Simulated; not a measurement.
## CdO (model structure, started from the litharge type, P4/nmm, No. 129, 4 atoms in the cell): lattice parameter a by level of theory

No measured value is used here.

**Question.** Put these levels in order of the lattice parameter a that they give for CdO (model structure, started from the litharge type, P4/nmm, No. 129, 4 atoms in the cell), smallest first: PBE, PBE-D3(BJ), PBEsol.

**Answer.** PBEsol (4.161 Å), PBE-D3(BJ) (4.191 Å), PBE (4.351 Å)

The relaxations ended in clearly different structures of the same symmetry. PBE's is much more open (c = 3.682 Å, 69.7 Å³ per cell, Cd at z = 0.146) than those of PBEsol (3.148 Å, 54.5 Å³, 0.265) and PBE-D3(BJ) (3.167 Å, 55.6 Å³, 0.269). PBE's larger a therefore isn't the usual small shift between functionals within one structure.

The program's density-functional and Hartree–Fock values are scalar-relativistic unless marked +SOC, with PAW data made under PBE.

A model structure was made by putting elements into a prototype or built by hand; it is no filed structure, need not be a known phase, and can be a saddle point held by its symmetry.
